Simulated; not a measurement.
The parent structure is YLuO$_{3}$ in the cubic perovskite structure (space group Pm-3m, No. 221; a hypothetical phase, not in the database extracts checked).

```xyz
5
Lattice="4.2238 0.0000 0.0000 0.0000 4.2238 0.0000 0.0000 0.0000 4.2238" Properties=species:S:1:pos:R:3 pbc="T T T"
Lu     0.0000     0.0000     0.0000
Y      2.1119     2.1119     2.1119
O      0.0000     2.1119     2.1119
O      2.1119     2.1119     0.0000
O      2.1119     0.0000     2.1119
```

Cartesian axes are those of the cell as printed.

Calculations: PBEsol/PAW, no spin-orbit coupling.

Strains are applied to the cell and any free atomic positions relax; under biaxial strain the out-of-plane vector relaxes too.

One change was made to it. Results:

```tsv
quantity	base	after
band gap	0.63 eV	0.45 eV
electron mass	0.19 mₑ (at Γ)	0.20 mₑ along z, 0.19 mₑ along x and y (at Γ)
```

Problem. Name the change that was made.
A. uniaxial strain ε_zz = −2.66 %
B. biaxial strain −3.00 %, plane normal [001], relaxed out of plane
C. isotropic strain +1.57 %

Solution. B, biaxial strain −3.00 %, plane normal [001], relaxed out of plane. For comparison, the band gap in the other runs: isotropic strain +1.57 % gives 0.56 eV; uniaxial strain ε_zz = −2.66 % gives 0.38 eV.

Effective masses come from finite differences of ±0.01 Å⁻¹. Whether these cells are dynamically stable was not tested. Many cubic perovskites are stable only at high temperature; tilts and polar distortions were not tested.
